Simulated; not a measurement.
# A computed series for Ce: response to strain

The reference is Ce in the fcc (Cu type) structure (space group Fm-3m, No. 225; a = 4.590 Å; relaxed with 0.1 eV smearing).

Strains are applied to the cell and any free atomic positions relax.

Calculations: PBEsol (plane waves to 420 eV, PAW, no spin-orbit coupling), earlier PAW set.

Notes on the quantities. energy relative to the base: free energy F.

| isotropic strain (%) | energy relative to the base (meV/atom) |
|---|---|
| -4.66 | 83.2 |
| -1.95 | 13.0 |
| -0.61 | ? |
| 0 | 0.0 |
| 0.86 | 2.3 |

Fit ΔE = Aε² + Bε³ (ε in %) to the rows shown and predict the withheld row.

Least squares on the printed values gives A = 3.14 and B = -0.15 meV/atom (largest residual 0.1 meV/atom); this predicts 1.2 meV/atom, and the run gives 1.2 meV/atom, in agreement.

Open 4f shells without U are poorly described, and the f state was not checked. Whether these cells are dynamically stable was not tested. Starting moments died away, wholly or in part, for the base; another magnetic solution may exist. The final runs are not spin-polarised.

The program is a code for electronic structure.
